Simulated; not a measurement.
A working input for AlBO3 (R-3c, 10 atoms in the cell) (DFT, LDA (PW92), plane waves, default PAW files made with PBE):

Input:
```yaml
# AlBO3
crystal:
  lattice:
    - [2.228106, 1.286397, 4.573878]
    - [-2.228106, 1.286397, 4.573878]
    - [0.000000, -2.572795, 4.573878]
  atoms:
    - { symbol: Al, position: [0.000000, 0.000000, 0.000000] }
    - { symbol: Al, position: [0.500000, 0.500000, 0.500000] }
    - { symbol: B, position: [0.250000, 0.250000, 0.250000] }
    - { symbol: B, position: [0.750000, 0.750000, 0.750000] }
    - { symbol: O, position: [0.940930, 0.559070, 0.250000] }
    - { symbol: O, position: [0.250000, 0.940930, 0.559070] }
    - { symbol: O, position: [0.559070, 0.250000, 0.940930] }
    - { symbol: O, position: [0.059070, 0.440930, 0.750000] }
    - { symbol: O, position: [0.750000, 0.059070, 0.440930] }
    - { symbol: O, position: [0.440930, 0.750000, 0.059070] }
kpoints:
  mp_grid: { grid: [9, 9, 9], shift: [0.5, 0.5, 0.5] }
hamiltonian:
  xc: lda
  pseudopotentials: { kind: paw }
scf:
  occupations: { method: fermi_dirac, width: 0.1 }
output:
  forces: true
  eigenvalues: true
  stress: true
```

The run converged in 6 iterations: free energy E − TS (on the zero of these files) -4670.2556 eV; top of the valence band (on the code's own zero) 7.07 eV; gap on the k-point mesh 5.76 eV; pressure -4.42 GPa; largest force (vector length) 0.101 eV/Å. Each of these slips is then made, one at a time:

(1)
```diff
-    - [2.228106, 1.286397, 4.573878]
-    - [-2.228106, 1.286397, 4.573878]
-    - [0.000000, -2.572795, 4.573878]
+    - [1.179063, 0.680732, 2.420392]
+    - [-1.179063, 0.680732, 2.420392]
+    - [0.000000, -1.361464, 2.420392]
```

(2)
```diff
-  occupations: { method: fermi_dirac, width: 0.1 }
+  occupations: { method: gaussian, width: 0.68 }
```

Q: Predict the outcome of each change.

A: 
(1) Cell lengths in the wrong unit (bohr against Å). The run ended without a result after 8 iterations.
```
refused after 8 iterations: one_centre_occupation = 7.55e0 (threshold 2.00e0); read on the Al atom at site 1 (counted from 0) [...]. The loop had accepted its state. The figure is how many electrons the atom's PAW partial-wave expansion lays in one spin orbital inside its sphere. Of a state that the partial waves describe,  [...]
```

(2) A smearing width that is far too large. The run converged in 6 iterations, and against the sound input the free energy hardly moves (within 1 meV/atom), the pressure stays at -4.42 GPa, the largest force stays at 0.101 eV/Å and the gap on the mesh stays at 5.757 eV.

The starting cell comes from a database of published, mostly measured structures (it also holds non-ambient and calculated ones), without a prior relaxation at this level. Its lattice was rescaled by a random factor within 2.5 % of one. In the base run, with a pressure of about -4 GPa the cell is away from its equilibrium volume at this level. The program's pressure includes its estimate of the finite-basis (Pulay) stress. The shifted mesh does not hold Γ, so a gap read on it misses any band edge there.

Left out of this page: 3 runs of the series outside the window shown, repeating another row's setting, or not comparable.
